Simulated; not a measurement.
**KMgH3: pressure series**

Base system: KMgH3 in the cubic perovskite structure (space group Pm-3m, No. 221; a = 3.9763 Å).

Cell and atoms are relaxed at each pressure.

All numbers come from PBEsol (plane waves to 420 eV, PAW, no spin-orbit coupling), earlier PAW set.

| P (GPa) | V (Å³/atom) |
|---|---|
| -1.99 | 13.365 |
| -0.99 | 12.941 |
| 3.00 | 11.703 |
| 7.00 | 10.863 |
| 15.00 | 9.732 |
| 30.00 | 8.462 |
| 50.00 | 7.454 |
| 75.00 | 6.652 |
| 100.00 | 6.097 |

Question: Fit a third-order Birch–Murnaghan equation of state.

Answer: Least squares on P(V) = (3B₀/2)[(V₀/V)^(7/3) − (V₀/V)^(5/3)]·[1 + (3/4)(B₀′ − 4)((V₀/V)^(2/3) − 1)] gives V₀ = 12.58 Å³/atom, B₀ = 36 GPa and B₀′ = 3.8.

Between the base and pressure 3 GPa the gap moves from 2.37 eV to 2.61 eV, a mean slope of 83 meV/GPa.

Load acts through the strain it causes; cell and atoms are relaxed under it. Whether these cells are dynamically stable was not tested. Competing high-pressure phases were not computed. Many cubic perovskites are stable only at high temperature; tilts and polar distortions were not tested.

The program is a quantum-chemistry and plane-wave code.
